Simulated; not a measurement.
What x(Hf) = 0.333, 9 atoms, I4/mmm does to ZrO2

The parent structure is ZrO₂ in the fluorite structure (space group Fm-3m, No. 225; a = 5.116 Å).

The other end (x = 1) is HfO2 in the fluorite structure (space group Fm-3m, No. 225): 11.04 Å³/atom, gap 3.75 eV; this end may not be an ambient phase.

Perturbation: a fraction x = 0.333 of the Zr sites is given to Hf, ordered in a cell of 9 atoms (starting symmetry I4/mmm) and fully relaxed.

Level of theory: PBE (plane waves to 420 eV, PAW, without spin-orbit coupling). Γ-centred 13×13×13 mesh, Fermi–Dirac width 0.05 eV, for the changed cell.

- Volume per atom: 11.12 Å³ (base 11.16 Å³)
- Density: 7.58 g/cm³ (base 6.11 g/cm³)
- Shortest interatomic distance: 2.209 Å (base 2.215 Å)
- Band gap: 3.36 eV (base 3.32 eV)
- Gap character (in this cell's own zone, which can be folded): indirect, X → Γ
- Mixing energy: 0 meV/atom
- Deviation of the volume from the linear (Vegard-type) interpolation: 0.0 %
- Bowing parameter b of this ordering, from Eg = [1−x] Eg[0] + x Eg[1] − b x [1−x]: 0.5 eV
- Mean first-shell distances: Zr–O 2.214 Å (end compound 2.215 Å), Hf–O 2.209 Å (end compound 2.207 Å)

These are small ordered cells, not random alloys; other orderings at the same x differ. With Hf present, leaving out spin-orbit coupling can change the band edges. Stability against distortions was not tested. This is not the structure that ZrO2 has at room temperature and ambient pressure. This is not the structure that HfO2 has at room temperature and ambient pressure. Labels are those of the standard path for the cell's own space group.

The program is a code for electronic structure.
